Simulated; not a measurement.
## Response to strain in HgS

Take HgS in the zinc blende structure (space group F-43m, No. 216; a = 5.992 Å) as the base. Axes: x, y, z lie along the cube axes.

Strains are applied to the cell and any free atomic positions relax.

Calculations: unnamed code, PBE, PAW, cutoff 420 eV, scalar-relativistic without spin-orbit coupling.

Candidates:
(a) uniaxial strain ε_zz = −3.00 %
(b) uniaxial strain ε_zz = −1.00 %
(c) uniaxial strain ε_zz = −2.00 %

Notes on the quantities. energy relative to the base: free energy F.

Q: Order them by energy relative to the base, lowest first.

A: (b) uniaxial strain ε_zz = −1.00 % (+0.5 meV/atom), (c) uniaxial strain ε_zz = −2.00 % (+2.1 meV/atom), (a) uniaxial strain ε_zz = −3.00 % (+4.8 meV/atom)

Whether these cells are dynamically stable was not tested. All final runs are without spin polarisation.
